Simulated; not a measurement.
Phonon-limited resistivity of MgB$_{2}$ (P6/mmm) against temperature in μΩ·cm, PBEsol, DFPT electron-phonon coupling, linearised Boltzmann equation, harmonic crystal at a fixed cell. x, y and z are the axes of this cell:
```
MgB2
1.0
    3.06608     0.00000     0.00000
   -1.53304     2.65530     0.00000
    0.00000     0.00000     3.48922
Mg B
1 2
Cartesian
  0.00000   0.00000   0.00000
  1.53304   0.88510   1.74461
  0.00000   1.77020   1.74461
```

```csv
T,"ρ (x, y)",ρ (z)
50 K,0.0080,0.0078
77 K,0.064,0.061
100 K,0.194,0.184
150 K,0.87,[?]
200 K,2.1,1.98
250 K,[?],3.6
273 K,4.8,4.4
300 K,5.9,5.4
350 K,8.1,7.3
400 K,10.3,9.3
500 K,[?],13.1
600 K,19.0,16.9
```

Problem. What belongs in the gaps?

Solution. 
- 150 K, ρ (z): 0.81
- 250 K, ρ (x, y): 3.9
- 500 K, ρ (x, y): 14.8

A metal at this level (no band gap). Only scattering by harmonic phonons is included (no impurities, grain boundaries, electron-electron scattering or thermal expansion). Spin-orbit coupling is left out. The squared frequency of the phonon mode least converged on the k mesh is uncertain by about 16 %. Halving the electron mesh (32x32x24) moves the resistivity by up to 3 %. Smearing 0.20 eV; phonons on a 5x5x4 q mesh, which this run doesn't test and which matters most at low temperature.
